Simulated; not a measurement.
System: interstitial H in Ga2S3 (Cc) (charge state +1). Calculation: PBE, PAW (plane waves to 420 eV).

Cell of 80 host sites held at the relaxed PBE lattice; the Γ point alone; Fermi-Dirac width 0.01 eV, spin-restricted; finite-size errors left in. Static, classical nuclei. The charge state is imposed; whether it is stable for some Fermi level was not computed. Sites that were not tried may lie lower.

Barriers: single points on a 2×2×2 k-point mesh shifted by half a step at the bands' geometries.

A. H moves alone to another site; the atom moves 1.18 Å along (0.00, -0.11, -0.13) of the unit cell; the moving atom starts with neighbours S at 1.40 Å and ends with S at 1.38 Å; saddle order not checked.
B. H moves alone to another site; the atom moves 2.70 Å along (0.00, 0.10, 0.37) of the unit cell; the moving atom starts with neighbours S at 1.40 Å and ends with S at 1.38 Å; saddle order not checked.
C. H moves alone to another site; the atom moves 2.05 Å along (0.12, -0.26, 0.08) of the unit cell; the moving atom starts with neighbours S at 1.40 Å and ends with S at 1.38 Å; saddle order not checked.
D. H moves alone to another site; the atom moves 1.70 Å along (0.11, -0.15, 0.21) of the unit cell; the moving atom starts with neighbours S at 1.38 Å and ends with S at 1.38 Å; saddle order not checked.

Question: Put the candidates in order of forward barrier, lowest first, for PBE, PAW.

Answer: A (0.14 eV), B (0.52 eV), D (0.60 eV), C (0.87 eV)
